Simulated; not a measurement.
A calculation on Cd₂SnO₄ (Pbam, No. 55, 14 atoms in the cell; start mp-5966) returned equilibrium volume per atom 12.23 Å³/atom, formation enthalpy -1.597 eV/atom.

Task: Which level of theory produced these numbers?
(A) PBE-D3(BJ)
(B) LDA
(C) PBE-D4
(D) PBEsol

Result: B, LDA

The others give: PBEsol 12.64 Å³/atom, -1.387 eV/atom; PBE-D4 12.89 Å³/atom, -1.416 eV/atom; PBE-D3(BJ) 12.91 Å³/atom, -1.380 eV/atom.

Unless a cell is named, each level is at its own relaxed cell (LDA 12.23, PBE-D3(BJ) 12.91, PBE-D4 12.89, PBEsol 12.64 Å³/atom).

Caveats: the relaxation could not lower the start's symmetry, so the cell can be a saddle point above a distorted one (PBEsol, PBE-D4, PBE-D3(BJ), LDA). The program's density-functional and Hartree–Fock values are scalar-relativistic unless marked +SOC, with PAW data made under PBE.

A start named mp-… is a Materials Project structure, which need not be a measured phase.
